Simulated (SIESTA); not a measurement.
A self-consistent single point of CdTe (R3m, 2 atoms in the cell) with SIESTA

Level of theory: GGA PBE, numerical atomic orbitals DZP, PseudoDojo PBE standard norm-conserving potentials (rewritten from UPF to PSML) run with SIESTA.

Input:

```
# files in the folder: Cd.psml Te.psml (PseudoDojo PBE standard)
SystemName  CdTe
SystemLabel cdte

NumberOfAtoms                2
NumberOfSpecies              2
%block ChemicalSpeciesLabel
  1 48 Cd
  2 52 Te
%endblock ChemicalSpeciesLabel
LatticeConstant              4.595798 Ang
%block LatticeVectors
     0.000000000    0.707106796    0.707106796
     0.707106796    0.000000000    0.707106796
     0.707106796    0.707106796    0.000000000
%endblock LatticeVectors
AtomicCoordinatesFormat      Bohr
%block AtomicCoordinatesAndAtomicSpecies
     0.054557362    0.054557362    0.054557362  1
     3.070540391    3.070540391    3.070540391  2
%endblock AtomicCoordinatesAndAtomicSpecies

XC.functional                GGA
XC.authors                   PBE
PAO.BasisSize                DZP
PAO.EnergyShift              0.005 Ry
MeshCutoff                   350 Ry
%block kgrid.MonkhorstPack
    7   0   0  0.0
    0   7   0  0.0
    0   0   7  0.0
%endblock kgrid.MonkhorstPack
OccupationFunction           FD
ElectronicTemperature        0.05 eV

MaxSCFIterations             150
SCF.Mixer.Method             Broyden
SCF.Mixer.Weight             0.25
SCF.Mixer.History            6
SCF.DM.Tolerance             1.0E-05
Diag.ParallelOverK           true
WriteForces                  true
Charge.Mulliken              end
```

Log, with long lists cut:

```
reinit: Reading from file input.fdf

reinit: System Name: CdTe
reinit: System Label: cdte

coor:   Atomic-coordinates input format  =     Cartesian coordinates
coor:                                            (in Bohr units)

siesta: Atomic coordinates (Bohr) and species
siesta:      0.05456   0.05456   0.05456  1        1
siesta:      3.07054   3.07054   3.07054  2        2

siesta: System type = bulk

initatomlists: Number of atoms, orbitals, and projectors:      2    37    51

siesta: ******************** Simulation parameters ****************************
redata: Spin configuration                          = none
redata: Time-Reversal Symmetry                      = T
redata: Number of Atomic Species                    =        2
redata: Mesh Cutoff                                 =   350.0000 Ry
redata: Net charge of the system                    =     0.0000 |e|
redata: Min. number of SCF Iter                     =        0
redata: Max. number of SCF Iter                     =      150
redata: SCF convergence failure will abort job
redata: SCF mix quantity                            = Hamiltonian
redata: Mix DM or H after convergence               =   F
redata: Recompute H after scf cycle                 =   F
redata: Mix DM in first SCF step                    =   T
redata: No kicks to SCF
redata: DM Mixing Weight for Kicks                  =     0.5000
redata: Require Harris convergence for SCF          =   F
redata: Harris energy tolerance for SCF             =     0.000100 eV
redata: Require DM convergence for SCF              =   T
redata: DM tolerance for SCF                        =     0.000010
redata: Require EDM convergence for SCF             =   F
redata: EDM tolerance for SCF                       =     0.001000 eV
redata: Require H convergence for SCF               =   T
redata: Hamiltonian tolerance for SCF               =     0.001000 eV
   [... lines left out ...]
diag: Parallel distribution                         =     1 x     1
diag: Used triangular part                          = Lower
diag: Absolute tolerance                            =  0.100E-15
diag: Orthogonalization factor                      =  0.100E-05
diag: Memory factor                                 =  1.0000

superc: Internal auxiliary supercell:     5 x     5 x     5  =     125
superc: Number of atoms, orbitals, and projectors:    250   4625   6375

                        Single-point calculation

superc: Internal auxiliary supercell:     5 x     5 x     5  =     125
superc: Number of atoms, orbitals, and projectors:    250   4625   6375

outcell: Unit cell vectors (Ang):
        0.000000    3.249720    3.249720
        3.249720    0.000000    3.249720
        3.249720    3.249720    0.000000

outcell: Cell vector modules (Ang)   :    4.595798    4.595798    4.595798
outcell: Cell angles (23,13,12) (deg):     60.0000     60.0000     60.0000
outcell: Cell volume (Ang**3)        :     68.6385
new_DM -- step:     1
Initializing Density Matrix...

Attempting to read DM from file... Failed...
DM filled with atomic data:

InitMesh: MESH = 48 x 48 x 48 = 110592
InitMesh: Mesh cutoff (required, used) =   350.000   452.224 Ry

stepf: Fermi-Dirac step function
        iscf     Eharris(eV)        E_KS(eV)     FreeEng(eV)     dDmax    Ef(eV) dHmax(eV)
   scf:    1    -7613.614068    -7620.013471    -7620.013471  1.571517 -3.249651 10.075064
   scf:    2    -7622.660985    -7621.544233    -7621.544234  0.230425 -3.429450  3.876078
   scf:    3    -7621.904480    -7621.788387    -7621.788388  0.134969 -3.560892  0.593285
   scf:    4    -7621.785322    -7621.788590    -7621.788590  0.024920 -3.682480  0.431229
   scf:    5    -7621.792932    -7621.791122    -7621.791123  0.010921 -3.672806  0.148359
   scf:    6    -7621.791582    -7621.791371    -7621.791372  0.003006 -3.670716  0.081843
   [... 3 lines left out ...]
   scf:   10    -7621.791479    -7621.791479    -7621.791479  0.000036 -3.668324  0.000384
   scf:   11    -7621.791479    -7621.791479    -7621.791479  0.000026 -3.668364  0.000294
   scf:   12    -7621.791479    -7621.791479    -7621.791479  0.000019 -3.668396  0.000225
   scf:   13    -7621.791479    -7621.791479    -7621.791479  0.000014 -3.668428  0.000172
   scf:   14    -7621.791479    -7621.791479    -7621.791479  0.000010 -3.668449  0.000131
SCF Convergence by DM+H criterion
max |DM_out - DM_in|         :     0.0000098177
max |H_out - H_in|      (eV) :     0.0001311634
SCF cycle converged after 14 iterations

Using DM_out to compute the final energy and forces

siesta: E_KS(eV) =            -7621.7915

siesta: E_KS - E_eggbox =     -7621.7915

siesta: Atomic forces (eV/Ang):
     1   -0.164072   -0.164072   -0.164072
     2    0.163783    0.163783    0.163782
   Tot   -0.000290   -0.000290   -0.000290
   Max    0.164072
   Res    0.163927    sqrt( Sum f_i^2 / 3N )
   Max    0.164072    constrained

Stress tensor Voigt[x,y,z,yz,xz,xy] (kbar):      -18.86      -18.86      -18.86       -5.42       -5.42       -5.42
(Free)E + p*V (eV/cell)    -7620.9835
Target enthalpy (eV/cell)    -7621.7915

siesta: Program's energy decomposition (eV):
siesta: Ebs     =     -1211.410764
siesta: Eions   =      9963.039774
siesta: Ena     =      1101.665286
siesta: Ekin    =      3220.041764
siesta: Enl     =      -683.621077
siesta: Eso     =         0.000000
siesta: Edftu   =         0.000000
siesta: DEna    =        30.108740
siesta: DUscf   =         0.719790
siesta: DUext   =         0.000000
siesta: Ex      =     -1254.552689
siesta: Ec      =       -73.113518
siesta: Exc     =     -1327.666207
siesta: Eharris =     -7621.791479
siesta: Etot    =     -7621.791479
siesta: FreeEng =     -7621.791479

siesta: Atomic forces (eV/Ang):
siesta:      1   -0.164072   -0.164072   -0.164072
siesta:      2    0.163783    0.163783    0.163782
siesta: ----------------------------------------
siesta:    Tot   -0.000290   -0.000290   -0.000290

siesta: Stress tensor (static) (eV/Ang**3):
siesta:    -0.011771   -0.003380   -0.003380
siesta:    -0.003380   -0.011771   -0.003380
siesta:    -0.003380   -0.003380   -0.011771

siesta: Cell volume =         68.638506 Ang**3

siesta: Pressure (static):
siesta:                Solid            Molecule  Units
siesta:           0.00012820          0.00008669  Ry/Bohr**3
siesta:           0.01177079          0.00795913  eV/Ang**3
siesta:          18.85888366         12.75193792  kBar

mulliken: Atomic and Orbital Populations:

Species: Cd
Atom  Qatom  Qorb
               4s      5s      5s      4py     4pz     4px     5py     5pz
               5px     4dxy    4dyz    4dz2    4dxz    4dx2-y2 4dxy    4dyz
               4dz2    4dxz    4dx2-y2
   1 19.822   1.986   0.609   0.138   2.003   2.003   2.003   0.399   0.399
              0.399   1.913   1.913   1.916   1.913   1.916   0.065   0.065

              0.059   0.065   0.059

Species: Te
Atom  Qatom  Qorb
               5s      5s      5py     5pz     5px     5py     5pz     5px
               4dxy    4dyz    4dz2    4dxz    4dx2-y2 5dxy    5dyz    5dz2
               5dxz    5dx2-y2
   2 16.178   1.643   0.109   1.251   1.251   1.251   0.149   0.149   0.149
              2.001   2.001   2.001   2.001   2.001   0.056   0.056   0.025

              0.056   0.025

mulliken: Qtot =       36.000

Mulliken Atomic Populations:
Atom #   charge [q] valence [e]  Species
     1     0.178071   19.821929  Cd
     2    -0.178071   16.178071  Te
 Total    -0.000000
```

The run converged in 14 iterations.

The starting cell has typed, rounded lattice constants, without a prior relaxation at this level. Its lattice was rescaled by up to half a per cent. One atom was moved a little off its site on purpose. Values carry the incompleteness of an atom-centred basis.

Cost on one core of a shared machine: roughly 30 s.
